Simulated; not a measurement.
## PBE against r2SCAN: KNbO3, holes 1.0×10^22 cm⁻³

Base system: KNbO₃ (space group P4mm, No. 99; a = 3.993 Å, c = 4.223 Å).

(Cell as relaxed with PBE.)

Levels (PAW): PBE (420 eV, no SOC); r2SCAN (500 eV, no spin-orbit coupling).

Each level relaxes its own structure.

```tsv
base	PBE	r2SCAN
volume per atom	13.46 Å³	12.98 Å³
lattice parameter a	3.993 Å	3.975 Å
band gap	1.60 eV	2.00 eV
```

One thing is altered: holes 1.0×10^22 cm⁻³, on a uniform background at fixed cell.

```json
[
 {"quantity": "gap between the host's bands", "PBE": "2.02 eV", "r2SCAN": "(withheld)"},
 {"quantity": "shift of the gap caused by the change", "PBE": "+0.43 eV", "r2SCAN": "(withheld)"},
 {"quantity": "gap character", "PBE": "indirect, A → Γ", "r2SCAN": "(withheld)"}
]
```

Problem. What does r2SCAN give?

Solution. 
- gap between the host's bands, r2SCAN: 2.38 eV
- shift of the gap caused by the change, r2SCAN: +0.38 eV
- gap character, r2SCAN: indirect, A → Γ

PBE's gap between the host's bands lies 0.36 eV below r2SCAN's; PBE's shift of the gap caused by the change lies 0.05 eV above r2SCAN's; the two agree on the gap character. Neither level is exact; r2SCAN is the comparison here, not a measurement.

Carriers are added with a uniform compensating background; total energy and stress of such cells depend on the potential's zero and are not compared; many-body gap narrowing is missing at this level. No phonon test of stability was made. This is not the structure that KNbO3 has at room temperature and ambient pressure.
